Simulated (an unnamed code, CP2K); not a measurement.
An unnamed-code input for a self-consistent single point of Ba2PdO3 (P1, 6 atoms in the cell) (DFT, PBEsol, plane waves, PAW files made with PBE):

Unnamed-code input:
```yaml
crystal:
  lattice:
    - [-1.927132, 2.044136, 6.642288]
    - [1.927132, -2.044136, 6.642288]
    - [1.927132, 2.044136, -6.642288]
  atoms:
    - { symbol: Ba, position: [0.639415, 0.629507, -0.033286] }
    - { symbol: Ba, position: [0.365401, 0.374528, 0.026899] }
    - { symbol: Pd, position: [0.004523, -0.008512, 0.005783] }
    - { symbol: O, position: [0.836723, 0.846893, -0.010146] }
    - { symbol: O, position: [0.148584, 0.163263, 0.012651] }
    - { symbol: O, position: [0.505355, -0.005680, 0.498098] }
kpoints:
  mp_grid: { grid: [6, 6, 6] }
hamiltonian:
  xc: pbesol
  pseudopotentials: { paw: { folder: ./paw }, kind: paw }
scf:
  occupations: { method: gaussian, width: 0.136 }
output:
  forces: true
  eigenvalues: true
  stress: true
```

Q: Write the same calculation as an input for CP2K.

A: One input that does it (others would too):

```
&GLOBAL
  PROJECT bulk
  RUN_TYPE ENERGY_FORCE
  PRINT_LEVEL MEDIUM
&END GLOBAL
&FORCE_EVAL
  METHOD Quickstep
  STRESS_TENSOR ANALYTICAL
  &DFT
    BASIS_SET_FILE_NAME BASIS_MOLOPT
    POTENTIAL_FILE_NAME GTH_POTENTIALS
    &QS
      METHOD GPW
      EPS_DEFAULT 1E-10
    &END QS
    &MGRID
      CUTOFF 500
      REL_CUTOFF 60
      NGRIDS 5
    &END MGRID
    &SCF
      SCF_GUESS ATOMIC
      EPS_SCF 1E-6
      MAX_SCF 100
      ADDED_MOS 10
      &DIAGONALIZATION
        ALGORITHM STANDARD
      &END DIAGONALIZATION
      &MIXING
        METHOD BROYDEN_MIXING
        ALPHA 0.3
        NBUFFER 8
        BETA 1.5
      &END MIXING
      &SMEAR ON
        METHOD GAUSSIAN
        SIGMA [eV] 0.136
      &END SMEAR
    &END SCF
    &KPOINTS
      SCHEME MONKHORST-PACK 6 6 6
      GAMMA_CENTERED T
    &END KPOINTS
    &XC
      &XC_FUNCTIONAL
        &PBE
          PARAMETRIZATION PBESOL
        &END PBE
      &END XC_FUNCTIONAL
    &END XC
    &PRINT
      &MO
        EIGENVALUES T
        OCCUPATION_NUMBERS T
        NDIGITS 8
        FILENAME mo
        &EACH
          QS_SCF 0
        &END EACH
        ADD_LAST NUMERIC
      &END MO
      &MULLIKEN ON
      &END MULLIKEN
    &END PRINT
  &END DFT
  &SUBSYS
    &CELL
      A 7.21195700 0.00000000 0.00000000
      B 5.02327800 5.17484300 0.00000000
      C -6.05318900 -2.73975400 2.80445600
      PERIODIC XYZ
    &END CELL
    &COORD
      SCALED
      Ba       0.63941500     0.62950700    -0.03328600
      Ba       0.36540100     0.37452800     0.02689900
      Pd       0.00452300    -0.00851200     0.00578300
      O        0.83672300     0.84689300    -0.01014600
      O        0.14858400     0.16326300     0.01265100
      O        0.50535500    -0.00568000     0.49809800
    &END COORD
    &KIND Ba
      BASIS_SET DZVP-MOLOPT-SR-GTH-q10
      POTENTIAL GTH-PBE-q10
    &END KIND
    &KIND Pd
      BASIS_SET DZVP-MOLOPT-SR-GTH-q18
      POTENTIAL GTH-PBE-q18
    &END KIND
    &KIND O
      BASIS_SET DZVP-MOLOPT-SR-GTH-q6
      POTENTIAL GTH-PBE-q6
    &END KIND
  &END SUBSYS
  &PRINT
    &FORCES ON
    &END FORCES
    &STRESS_TENSOR ON
    &END STRESS_TENSOR
  &END PRINT
&END FORCE_EVAL
```

Basis, cutoffs, solver keys and any potentials are the target program's own. This input uses DFT PBEsol, GPW, DZVP-MOLOPT-SR-GTH basis, GTH-PBE potentials (GTH_POTENTIALS).

The starting cell comes from a database of computed structures (which also holds hypothetical and non-ambient phases and stackings), without a prior relaxation at this level. Its lattice was rescaled by a random factor within 2.5 % of one. For this run, on top of that: atoms moved at random.
